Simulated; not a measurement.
A structure of Rh-slab on ZrN(111), Zr-ended-slab (a run towards one local minimum of the spacing) (layers strained to one cell) off equilibrium:

```yaml
crystal:
  lattice:
    - [5.55964, 0.00000, 0.00000]
    - [-2.77982, 4.81479, 0.00000]
    - [0.00000, 0.00000, 35.19300]
  atoms:
    - { symbol: Zr, position: [0.33329, 0.33304, 0.26362] }
    - { symbol: Zr, position: [0.66696, 0.00025, 0.26362] }
    - { symbol: Zr, position: [0.99975, 0.66671, 0.26362] }
    - { symbol: N, position: [0.33338, 0.99994, 0.29975] }
    - { symbol: N, position: [0.66656, 0.66662, 0.29975] }
    - { symbol: N, position: [0.00006, 0.33344, 0.29975] }
    - { symbol: Zr, position: [0.00000, 0.00000, 0.33631] }
    - { symbol: Zr, position: [0.33333, 0.66667, 0.33629] }
    - { symbol: Zr, position: [0.66667, 0.33333, 0.33631] }
    - { symbol: N, position: [0.33341, 0.33391, 0.37469] }
    - { symbol: N, position: [0.66608, 0.99950, 0.37469] }
    - { symbol: N, position: [0.00051, 0.66659, 0.37469] }
    - { symbol: Zr, position: [0.33299, 0.00050, 0.41334] }
    - { symbol: Zr, position: [0.66751, 0.66701, 0.41334] }
    - { symbol: Zr, position: [0.99950, 0.33249, 0.41334] }
    - { symbol: N, position: [0.00000, 0.00000, 0.45019] }
    - { symbol: N, position: [0.33333, 0.66667, 0.44842] }
    - { symbol: N, position: [0.66667, 0.33333, 0.45034] }
    - { symbol: Zr, position: [0.33232, 0.33913, 0.48688] }
    - { symbol: Zr, position: [0.66087, 0.99319, 0.48688] }
    - { symbol: Zr, position: [0.00681, 0.66768, 0.48688] }
    - { symbol: Rh, position: [0.33648, 0.14483, 0.55065] }
    - { symbol: Rh, position: [0.33333, 0.66667, 0.54943] }
    - { symbol: Rh, position: [0.85517, 0.19165, 0.55065] }
    - { symbol: Rh, position: [0.80835, 0.66352, 0.55065] }
    - { symbol: Rh, position: [0.15735, 0.82396, 0.61316] }
    - { symbol: Rh, position: [0.17604, 0.33339, 0.61316] }
    - { symbol: Rh, position: [0.66661, 0.84265, 0.61316] }
    - { symbol: Rh, position: [0.66667, 0.33333, 0.61312] }
    - { symbol: Rh, position: [0.00000, 0.00000, 0.67334] }
    - { symbol: Rh, position: [0.00000, 0.50000, 0.67329] }
    - { symbol: Rh, position: [0.50000, 0.00000, 0.67329] }
    - { symbol: Rh, position: [0.50000, 0.50000, 0.67329] }
    - { symbol: Rh, position: [0.33333, 0.16667, 0.73328] }
    - { symbol: Rh, position: [0.33333, 0.66667, 0.73335] }
    - { symbol: Rh, position: [0.83333, 0.16667, 0.73328] }
    - { symbol: Rh, position: [0.83333, 0.66667, 0.73328] }
```

Level of theory: PBE+D3(BJ) (plane waves to 420 eV, PAW). Spin–orbit coupling is left out. Its k-point mesh 7×7×1, Fermi–Dirac width 0.05 eV. A dipole correction is on.

**Question.** What forces act on the atoms (eV/Å, in the order given)?

**Answer.** 
| atom | Fx | Fy | Fz |
|---|---|---|---|
| Zr1 | -0.001 | 0.002 | 0.000 |
| Zr2 | -0.001 | -0.002 | 0.000 |
| Zr3 | 0.002 | 0.000 | 0.000 |
| N4 | 0.000 | 0.001 | 0.000 |
| N5 | 0.001 | 0.000 | 0.000 |
| N6 | 0.000 | 0.000 | 0.000 |
| Zr7 | 0.000 | 0.000 | -0.002 |
| Zr8 | 0.000 | 0.000 | 0.005 |
| Zr9 | 0.000 | 0.000 | -0.002 |
| N10 | -0.001 | 0.000 | -0.001 |
| N11 | 0.000 | -0.001 | -0.001 |
| N12 | 0.001 | 0.000 | -0.001 |
| Zr13 | 0.002 | -0.005 | 0.000 |
| Zr14 | -0.005 | 0.000 | 0.000 |
| Zr15 | 0.003 | 0.004 | 0.000 |
| N16 | 0.000 | 0.000 | 0.006 |
| N17 | 0.000 | 0.000 | -0.008 |
| N18 | 0.000 | 0.000 | 0.001 |
| Zr19 | 0.006 | 0.001 | 0.003 |
| Zr20 | -0.004 | 0.005 | 0.003 |
| Zr21 | -0.002 | -0.006 | 0.003 |
| Rh22 | 0.009 | 0.007 | 0.001 |
| Rh23 | 0.000 | 0.000 | -0.007 |
| Rh24 | -0.011 | 0.004 | 0.001 |
| Rh25 | 0.002 | -0.012 | 0.001 |
| Rh26 | -0.001 | -0.002 | 0.000 |
| Rh27 | 0.002 | 0.000 | 0.000 |
| Rh28 | -0.001 | 0.002 | 0.000 |
| Rh29 | 0.000 | 0.000 | -0.003 |
| Rh30 | 0.000 | 0.000 | 0.000 |
| Rh31 | 0.065 | -0.091 | 0.000 |
| Rh32 | -0.112 | -0.011 | 0.000 |
| Rh33 | 0.047 | 0.102 | 0.000 |
| Rh34 | 0.019 | -0.014 | 0.000 |
| Rh35 | 0.000 | 0.000 | 0.001 |
| Rh36 | 0.002 | 0.024 | 0.000 |
| Rh37 | -0.022 | -0.010 | 0.000 |
